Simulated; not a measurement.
What Mg interstitial (started 1.92 Å from the nearest host atom), symmetric start does to Mg

The reference is a 16-atom supercell of Mg in the hcp (Mg type) structure (space group P6_3/mmc, No. 194; a = 3.1862 Å, c = 5.2235 Å) at its relaxed geometry.

The change: one Mg atom is added in an open site, starting 1.92 Å from the nearest host atom, atoms relaxed at fixed cell.

All numbers come from PBE (PAW; 420 eV plane waves; scalar-relativistic without spin-orbit coupling), earlier PAW set. Γ-centred 6×6×6 mesh, Fermi–Dirac width 0.05 eV.

```csv
quantity,base,changed,shift
final site of the added atom,–,8 Mg at 2.78–3.17 Å,–
```

Final structure:

```
Mg
1.0
    6.37233     0.00000    -5.22349
   -3.18616     5.51860     0.00000
    6.37233     0.00000     5.22349
Mg
17
Direct
  0.71914   0.31694   0.42295
  0.71420   0.81410   0.43170
  0.97078   0.36037   0.77539
  0.96143   0.77602   0.63797
  0.31926   0.42146   0.96043
  0.27290   0.87266   0.96050
  0.42073   0.34815   0.25758
  0.43149   0.85802   0.26613
  0.03857   0.17662   0.36203
  0.02922   0.61420   0.22461
  0.28086   0.17485   0.57705
  0.28580   0.66821   0.56830
  0.56851   0.16041   0.73387
  0.57927   0.66984   0.74242
  0.68074   0.14177   0.03957
  0.72710   0.63926   0.03950
  0.00000   0.07047   0.00000
```

The cell is small, so the values are those of an ordered compound at a high defect concentration; dilute-limit values will differ. The defect started on the symmetric site and kept its symmetry, so it may sit on a saddle. The defect cell is not spin-polarised.
